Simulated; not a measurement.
System: HfO2 (model structure, from the 3R-MoS2 type, R3m, No. 160). Method: PBE0 form with 10 % exact exchange (plane waves, PAW).

Numerical settings: plane-wave cutoff 460 eV, 10×10×10 k mesh, Fermi–Dirac smearing 0.01 eV, scalar-relativistic PAW data made under PBE.

Cell (relaxed with PBE-D3(BJ)):

```
HfO2
1.0
    1.55529     0.89794     4.82079
   -1.55529     0.89794     4.82079
    0.00000    -1.79589     4.82079
Hf O
1 2
Direct
  0.99979   0.99979   0.99979
  0.74706   0.74706   0.74706
  0.58645   0.58645   0.58645
```

### Question
Estimate the band gap, smallest direct gap on the k points sampled and Γ–Γ gap that the calculation returns.

### Answer

- band gap: 2.28 eV
- smallest direct gap on the k points sampled: 2.97 eV
- Γ–Γ gap: 3.56 eV

Note: the cell keeps the symmetry of its start, so it can be a saddle point; cell and atoms aren't relaxed at this level (largest force 0.27 eV/Å, pressure 0.7 GPa).

Spin–orbit coupling is not included.

The computed numbers hold no vibrational or temperature effects.

It cost very roughly 14 core-minutes of CPU time.

A model structure was made by putting elements into a prototype or built by hand; it is no filed structure, need not be a known phase, and can be a saddle point held by its symmetry.

The program is a quantum-chemistry and plane-wave code.
